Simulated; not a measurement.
## By hand: energy of filling a Li-poor cell (LiC24) up to LiC6 (Aem2)

This concerns the energy of adding Li metal to a Li-poor cell, LiC24, to give LiC6 (Aem2). Reaction: cell A + 3 Li (bcc) → 4 LiC6 (Aem2). Negative: the products are lower in energy.

A: one primitive cell of LiC6 (Aem2), 28 sites, with all four Li sites empty and one Li placed elsewhere, which repeats as an ordered LiC24 and doesn't stand for isolated defects. In detail: two empty Li sites amid 6 C; two empty Li sites amid 12 C; Li off the lattice sites (8 C at 2.40–2.67 Å); the closest two of these centres are 2.0 Å apart, the farthest 4.5 Å; the host is a structure built by hand that this text hasn't matched to a measured one; an odd number of electrons; spin state with PBE: no moments.

Method: PAW, neutral cells at 0 K with nuclei at rest, on structures from PBE. The program runs with its default PAW set. Other levels take these structures. Cell A keeps the lattice of the filled LiC6, and only its atoms were relaxed, so it is strained and could lie lower with a lattice of its own. The lattices of LiC6 and Li are those relaxed with PBE, so at other levels these solids can be strained too. Larger cells are relaxed from a start prepared with the learned potential CHGNet till forces fall under 0.03 eV/Å, which some starts already meet. A dispersion term (D3(BJ), or D4 for r2SCAN) was computed beside these levels and is taken off wherever the name lacks it. Cell A has symmetry Cmm2 within 0.02 Å and got no random move, so less symmetric positions, which may lie lower, weren't tried.

Total energies of the cells in eV, at zero smearing width. They compare only within one column; the weights balance every element.

```json
[
 {"cell": "A: LiC6:Li_i + 4 V_Li", "atoms": "25", "weight": "−1", "r2SCAN": "-6238.54330", "r2SCAN+D4": "-6240.19734"},
 {"cell": "LiC6 (Aem2)", "atoms": "28", "weight": "+1", "r2SCAN": "-6853.26775", "r2SCAN+D4": "-6854.87864"},
 {"cell": "Li (bcc)", "atoms": "1", "weight": "−3", "r2SCAN": "-205.13307", "r2SCAN+D4": "-205.14019"}
]
```

r2SCAN: − (-6238.54330) + (-6853.26775) − 3 × (-205.13307) = 0.675 eV.

r2SCAN+D4: − (-6240.19734) + (-6854.87864) − 3 × (-205.14019) = 0.739 eV.

What follows from the r2SCAN value: Per mole of the reaction as written, 0.675 eV × 96.485 = 65.1 kJ.
